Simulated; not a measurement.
A periodic model of amorphous Al56O84:

```xyz
140
Lattice="11.7434 -0.0910 0.0155 -0.0910 11.6386 -0.0754 0.0155 -0.0754 11.3341" Properties=species:S:1:pos:R:3 pbc="T T T"
Al     5.5835     6.8828     9.2107
Al     2.4591     5.5267    10.5540
Al     1.4236    10.0921     5.0063
Al     2.0992     2.6621    10.9586
Al     5.7637     0.1923    10.8432
Al    11.5969    10.0723     2.3892
Al     3.7190     2.9975     6.5230
Al     3.9539     2.1843     9.1245
Al     3.3989     2.9639     3.5395
Al     8.0060     3.7145     3.3604
Al     8.9965    11.4701     2.2798
Al     6.8585     1.6267     2.0415
Al    10.4175     7.1894     5.8701
Al     9.2739     8.9654     0.4233
Al     1.9361     8.6144     9.8611
Al     8.5051     6.1834     8.0805
Al     4.2371    10.0885     4.5119
Al     6.4574    11.4104     7.7015
Al     9.9047    10.2596     4.9699
Al     7.2862     6.2496     1.2636
Al     4.6623     4.0143     0.7358
Al     9.7229     2.4178     0.8939
Al     8.6916     0.0355    10.2897
Al    11.6272     5.0064     8.1923
Al     9.3842     4.2083     6.3557
Al    10.8904     7.6279     9.3533
Al    10.1585     5.1768    11.0814
Al     6.7046     8.8523    10.7731
Al     2.4378     7.8997     2.8075
Al     4.5881     6.9315     0.9780
Al     0.3484    10.5221     8.0511
Al    11.6121     6.3299     3.7020
Al     5.5399     7.6161     3.8605
Al     8.0911     6.7456     4.1553
Al     5.9585     5.5055     6.3091
Al     9.6423     2.9600     8.9791
Al    10.1924     0.6498     7.5589
Al     9.9635     1.8139     5.0269
Al     2.9286     6.2424     8.0196
Al     3.3350    11.3322     7.2413
Al     6.6913     2.9483     7.7566
Al     1.2091     7.7541     6.7514
Al     0.3282     7.3891     0.8610
Al     5.9009     1.3864     5.0372
Al     0.0664     1.7051     3.0025
Al     8.9794     9.3044     7.6156
Al     7.3550     4.5293    10.3212
Al     0.4115     4.4711     1.7932
Al     5.7230     8.8490     7.1665
Al     3.2683     5.6884     4.9897
Al     2.2606     0.6151     1.8218
Al     6.8793    10.1546     3.5403
Al     4.2825     9.8727     1.3620
Al     2.6631    11.4120    10.1646
Al     1.0023     2.3163     7.9142
Al     0.7521     3.8488     5.1615
O      2.0119     2.0902     2.7999
O      9.5990     2.3888     6.9231
O      2.3901     6.4187     6.3359
O      9.5533     1.1273     9.1769
O      4.9081    10.5321     7.5159
O     10.1830    10.5053     8.0971
O      8.8819     6.2027     6.2673
O      0.6215     0.1242     2.2659
O      0.0563     4.6615     3.5798
O      2.7881     9.8191    10.8329
O     10.0256     1.0806     3.2672
O      7.1888     4.2259     6.6402
O      6.0417     1.6169     0.5310
O      9.9878    10.0672     1.6365
O      5.1929     9.4557     2.9742
O      1.6769     5.2323     8.8166
O      9.2584     0.7298     0.5533
O     11.0073     5.8658     9.7210
O      8.4805     5.5529    11.2951
O      0.8689     9.5443     6.5909
O      9.1683     7.7996     8.6067
O      1.4247     4.2425     0.2619
O      2.5414     9.2880     3.9145
O      7.6664     3.1112     9.2547
O      6.1869     8.6088     9.0033
O      1.8622     3.1809     6.5841
O      2.0011     1.0145     0.1079
O      3.6398     1.4096     7.4359
O      6.2366     4.7152     0.3465
O      2.9182    11.0010     5.5457
O      6.5923     1.3441     6.8135
O      8.0057     5.4347     2.8276
O      2.1192     2.2374     9.2583
O      8.6428    10.4754     3.8175
O     11.2899     4.6312     6.2907
O      3.5693    11.3302     1.9751
O      5.6338     7.3461    10.9802
O      1.5957     7.1310    10.8839
O      9.4725     4.6866     8.1757
O      4.5225     3.3199     2.3037
O     11.3156     2.7545     1.6746
O      5.5853    10.2360     0.1292
O      7.2895     8.3294     3.8253
O      7.1986    11.5395     2.2229
O      0.2502     0.7132     7.6365
O      9.8799     3.4089    10.8004
O      3.8330     3.1087    10.7411
O     11.5469    10.1475     4.2032
O      4.3594     4.7338     6.0742
O      2.3980     7.9554     8.2481
O      4.3047     2.2383     4.9621
O      2.1053    10.9642     8.5221
O      5.0633     8.7698     5.4529
O     11.4667     3.2199     8.6399
O      3.6272     5.5236     0.6269
O      7.0591     5.8019     9.0614
O      9.9290     6.8681     4.0668
O     11.4392     6.9868     7.5485
O      5.8118     6.7491     2.1992
O      7.3941     9.9688     7.1466
O      4.9782     3.2699     8.1273
O      0.3732     7.4033     5.1007
O      1.2155     6.6033     2.4536
O      2.4413     4.2668     4.3304
O      4.3139     0.5631     9.8945
O      3.5174     8.2513     1.4273
O      3.7243     6.9074     3.8165
O      0.7846     8.8535     1.7941
O      8.2671     2.8340     1.8341
O      3.9929     6.0192     9.3848
O      5.7136    11.2998     4.5920
O     11.0955     5.6864     1.1594
O      0.2862     9.1600     9.3065
O      5.5133     6.9495     7.3259
O     10.6361     7.9003    11.2098
O      9.7035     8.8469     6.0385
O      7.0042     0.1453     9.5014
O      8.3999     9.9126    10.5570
O      7.8026     8.0592     0.7606
O      6.7994     2.3097     3.7696
O      6.4309     6.2377     4.8111
O     -0.0048     2.2508     4.7294
O      9.1480     3.4609     4.6862
O      9.8539     0.1854     5.8609
```

Level of theory: PBE, scalar-relativistic without spin-orbit coupling (plane waves to 420 eV, PAW).

Preparation: random packing, a CHGNet melt and quench, and a DFT relaxation. O atoms were pushed apart under 1.9 Å during the dynamics, to hinder bonds among them. The hot cell started wider than the set density and was brought back towards it in steps. It is the lowest in DFT energy of 4 quenches. It is a model cell: composition and starting density were chosen by hand, and all elements were melted together. No dispersion term was used. A short ab initio anneal came between quench and relaxation. Its density started from a set value of 3.08 and ended at 3.06 g/cm³. The simulated quench (nominally 160 K/ps over its main leg) is rapid and tends to freeze in more defects than a deposited or slowly cooled glass has. Values belong to this one cell and scatter from quench to quench. Volume and shape were free in the relaxation.

Bonds are counted up to Al-Al 2.66 Å, Al-O 2.44 Å, O-O 1.58 Å. Two cations that share two anions don't count as bonded, nor two that share one unless they lie closer than Al-Al 2.59 Å.

### Question
Give the coordination numbers, mean bond lengths and angles.

### Answer

| Item | Result |
|---|---|
| Mean coordination of Al by anions | 4.55 (29 with 4, 23 with 5, 4 with 6) |
| Mean coordination of O | 3.04 (3 with 2, 75 with 3, 6 with 4) |
| Mean Al-O bond | 1.851 Å (spread 0.101 Å, 255 counted) |
| Bond angle at Al | mean 107.5°, spread 22.9° |
| Bond angle at O | mean 116.9°, spread 16.6° |

### Question
List the pairs of like atoms that count as bonded by the rules above.

### Answer
There are none by these rules.
